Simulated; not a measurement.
Step 4 of the relaxation of N on the S site in monolayer 1H WS2, charge 0: positions (Å) and forces (eV/Å). Computed with PBE, PAW (plane waves to 420 eV). 3×3×1 Γ-centred k-points, spin-polarised from a moment of 1 μB. The relaxation began from host sites, with small random moves.

```
48
Lattice="12.7496 0.0000 0.0000 -6.3748 11.0415 0.0000 0.0000 0.0000 20.0000" Properties=species:S:1:pos:R:3:forces:R:3 pbc="T T T"
W      0.0778     1.7935    10.0133   -0.1934    0.1693   -0.1534
N      1.5920     0.9232    11.0156   -0.0016   -0.0635    0.1743
S      1.5958     0.9249     8.3334   -0.0086   -0.0412   -0.4548
W     -1.5877     4.5932    10.0116   -0.0581    0.0552    0.0138
S      0.0120     3.6551    11.5838    0.0462   -0.0269   -0.0023
S      0.0065     3.6622     8.4542   -0.0252    0.0021    0.0317
W     -3.1898     7.3671    10.0107    0.0058   -0.0432    0.0060
S     -1.5919     6.4418    11.5762    0.0099   -0.0007    0.0257
S     -1.5948     6.4385     8.4413   -0.0063    0.0005    0.0336
W     -4.7831    10.2129    10.0142    0.0329   -0.1977   -0.1719
S     -3.2021     9.2251    11.5800    0.0008    0.0405    0.0208
S     -3.2019     9.2160     8.4546   -0.0031   -0.0296    0.0227
W      3.1062     1.7942    10.0195    0.2579    0.1478   -0.1948
S      4.7539     0.9138    11.5845   -0.0475    0.0022    0.0001
S      4.7618     0.9231     8.4551    0.0004    0.0231    0.0511
W      1.5918     4.6012    10.0177   -0.0045   -0.0441    0.0266
S      3.1685     3.6582    11.5878   -0.0197   -0.0338   -0.0146
S      3.1807     3.6641     8.4579    0.0119   -0.0220    0.0405
W      0.0022     7.3618    10.0061   -0.0311   -0.0285    0.0098
S      1.5916     6.4461    11.5822    0.0036   -0.0083    0.0077
S      1.5937     6.4340     8.4363   -0.0049    0.0251    0.0120
W     -1.5923    10.1195    10.0144   -0.0671    0.0034    0.0241
S      0.0031     9.1959    11.5802    0.0011    0.0190    0.0169
S     -0.0045     9.2021     8.4337    0.0188   -0.0065    0.0215
W      6.3680     1.8319    10.0134    0.0205    0.0547    0.0176
S      7.9720     0.9131    11.5784   -0.0154   -0.0125    0.0229
S      7.9686     0.9184     8.4432    0.0019   -0.0011    0.0097
W      4.7712     4.5979    10.0155    0.0506   -0.0050    0.0171
S      6.3683     3.6754    11.5789    0.0090   -0.0016    0.0166
S      6.3633     3.6743     8.4450    0.0201    0.0016    0.0306
W      3.1838     7.3619    10.0077    0.0312   -0.0120    0.0153
S      4.7776     6.4456    11.5801   -0.0242   -0.0033    0.0251
S      4.7800     6.4398     8.4433   -0.0021    0.0030    0.0239
W      1.5935    10.1163    10.0067   -0.0020    0.0231    0.0159
S      3.1849     9.1989    11.5797    0.0070    0.0126    0.0111
S      3.1909     9.2022     8.4348   -0.0050   -0.0034    0.0207
W      9.5710     1.8339    10.0109   -0.0403    0.0106    0.0223
S     11.1873     0.9160    11.5821    0.0110    0.0057    0.0083
S     11.1769     0.9233     8.4503   -0.0339    0.0230    0.0389
W      7.9654     4.5966    10.0080    0.0070    0.0164    0.0079
S      9.5629     3.6754    11.5778    0.0176    0.0026    0.0073
S      9.5662     3.6745     8.4425   -0.0063    0.0101    0.0235
W      6.3735     7.3683    10.0120    0.0015   -0.0200    0.0101
S      7.9660     6.4411    11.5765    0.0124    0.0160    0.0226
S      7.9652     6.4447     8.4426    0.0091   -0.0102    0.0264
W      4.7822    10.1230    10.0129   -0.0108   -0.0404    0.0259
S      6.3871     9.2286    11.5816    0.0056    0.0181    0.0127
S      6.3869     9.2156     8.4537    0.0177   -0.0299    0.0195
```

The cell's energy here lies 0.037 eV above the relaxed end, reached after 7 steps.
